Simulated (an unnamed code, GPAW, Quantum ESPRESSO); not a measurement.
# TiCo (Pm-3m, 2 atoms in the cell) computed with different codes at matched settings

Self-consistent single point, at a second geometry (lattice scaled by 0.98). First geometry:

```yaml
crystal:
  lattice:
    - [2.95505, 0.00000, 0.00000]
    - [0.00000, 2.95505, 0.00000]
    - [0.00000, 0.00000, 2.95505]
  atoms:
    - { symbol: Ti, position: [0.00000, 0.00000, 0.00000], spin: 1.0 }
    - { symbol: Co, position: [0.50000, 0.50000, 0.50000], spin: 3.0 }
```
(The spins are starting values, not results.)

Shared settings, as the unnamed code writes them: kpoints.mp_grid.grid = 8 8 8; scf.occupations.method = gaussian; scf.occupations.width = 0.1 eV. Potentials and cutoffs stand in the table.

```csv
code,model,ΔF from the first geometry (meV/atom),pressure (GPa),cutoff
Quantum ESPRESSO,"PBE, SSSP 1.1.2 efficiency (PBE) pseudopotentials",43.5,15.76,50 Ry
unnamed code,"PBE, PAW files",50.4,16.15,420 eV
GPAW,"PBE, GPAW PAW datasets PBE (gpaw-data 1.0.1)",54.8,17.04,850 eV
```

At the first geometry all three programs gave a magnetic state with about 0.9 μB per cell. In the unnamed code and GPAW this moment is gone at the second geometry, so their ΔF joins a magnetic to a non-magnetic state and isn't the compression of one state alone.

On the unnamed code's run: the starting moments vanished: the run ended non-magnetic, which need not be the lowest state. The program warned that a starting moment was not kept.

The spread over the programs that give each value: ΔF from the first geometry within 11.3 meV/atom; pressure within 1.28 GPa.

The unnamed code's pressure is given at a fixed set of plane waves, as the other plane-wave codes print theirs; with its correction for the finite basis it is 16.28 GPa.

The starting cell comes from a database of computed structures (which also holds hypothetical and non-ambient phases and stackings), without a prior relaxation at this level. Its lattice was rescaled by a random factor within 2.5 % of one. For this run, on top of that: lattice scaled by 0.98.

Left out of this page: ABINIT, Elk, FLEUR and SIESTA (failed or unconverged).

Keys are those of the unnamed code.
